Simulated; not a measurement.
Pressure series in TiC

Start from TiC in the rock salt structure (space group Fm-3m, No. 225; a = 4.2932 Å).

Cell and atoms are relaxed at each pressure.

Method: PBEsol (PAW; 420 eV plane waves; spin-orbit coupling left out).

Notes on the quantities. enthalpy: H = E + PV relative to the base's energy.

```csv
case,enthalpy,shortest interatomic distance,density
base,–,2.147 Å,5.03 g/cm³
pressure −2 GPa,-0.12 eV/atom,[?],4.99 g/cm³
pressure −1 GPa,-0.06 eV/atom,2.149 Å,5.01 g/cm³
pressure 0.3 GPa,+0.02 eV/atom,2.146 Å,5.03 g/cm³
pressure 0.7 GPa,+0.04 eV/atom,2.145 Å,5.04 g/cm³
pressure 1.5 GPa,+0.09 eV/atom,2.143 Å,5.05 g/cm³
pressure 3 GPa,+0.18 eV/atom,2.139 Å,[?]
pressure 5 GPa,+0.31 eV/atom,[?],5.12 g/cm³
pressure 7.5 GPa,+0.46 eV/atom,2.128 Å,5.16 g/cm³
pressure 10 GPa,+0.61 eV/atom,2.122 Å,5.20 g/cm³
```

Task: Complete the table.

Result: 
- pressure −2 GPa, shortest interatomic distance: 2.152 Å
- pressure 3 GPa, density: 5.08 g/cm³
- pressure 5 GPa, shortest interatomic distance: 2.134 Å

Load acts through the strain it causes; cell and atoms are relaxed under it. No phonon test of stability was made. Competing high-pressure phases were not computed. The base started in Pnma and relaxed to Fm-3m at this level. All final runs are without spin polarisation.
